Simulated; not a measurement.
# The (101) surface of orthorhombic SnSe in its 1x1 cell (cut with top plane 2 Sn, bottom plane 2 Sn), relaxed from an ideal cut (the real face may reconstruct), outermost plane spacing 0.20 Å in the ideal cut (one of several cuts of this face), with 2 Sn a cell over the bulk's ratio (in the relaxation 2 Se–Sn bonds formed)

Level of theory: PBE with D3(BJ) dispersion (plane waves to 420 eV, PAW).

Slab: 26 atoms, Se12Sn14, 12.5 Å thick at the start; k 6x2x1, smearing 0.025 eV, dipole-corrected; all atoms relaxed; held to the start's symmetry, so lower structures may exist; no spin (no spin-polarised run to compare, though such a face may carry moments), no spin-orbit, no U. The slab shows no gap over 0.04 eV on its mesh.

| Item | Value |
|---|---|
| work function of the top face | 3.53 eV |
| ionisation potential (bulk valence edge below the top vacuum level) | 4.27 eV |
| energy released by relaxation | 0.31 eV |
| cost | very roughly 26 core-minutes |
